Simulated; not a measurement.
A structure of wurtzite CdS, (0001) cell, strained to CdSe -2.0% (held in plane at the lattice of CdSe strained by -2 %) off equilibrium:

```xyz
4
Lattice="4.2951 0.0000 0.0000 -2.1476 3.7197 0.0000 0.0000 0.0000 6.7308" Properties=species:S:1:pos:R:3 pbc="T T T"
Cd     0.0000     2.4798     0.0000
S      0.0000     2.4798     2.5308
Cd     2.1476     1.2399     3.3654
S      2.1476     1.2399     5.8961
```

These are PBE (plane waves to 420 eV, PAW) values and carry that method's errors. No spin–orbit coupling. Its k-point mesh 9×9×5, Fermi–Dirac width 0.01 eV.

Task: What forces act on the atoms (eV/Å, in the order given), and what is the pressure?

Result: 
```json
[
 {"atom": "Cd1", "Fx": "0.000", "Fy": "0.000", "Fz": "-0.240"},
 {"atom": "S2", "Fx": "0.000", "Fy": "0.000", "Fz": "0.240"},
 {"atom": "Cd3", "Fx": "0.000", "Fy": "0.000", "Fz": "-0.240"},
 {"atom": "S4", "Fx": "0.000", "Fy": "0.000", "Fz": "0.240"}
]
```

Pressure: -1.45 GPa.
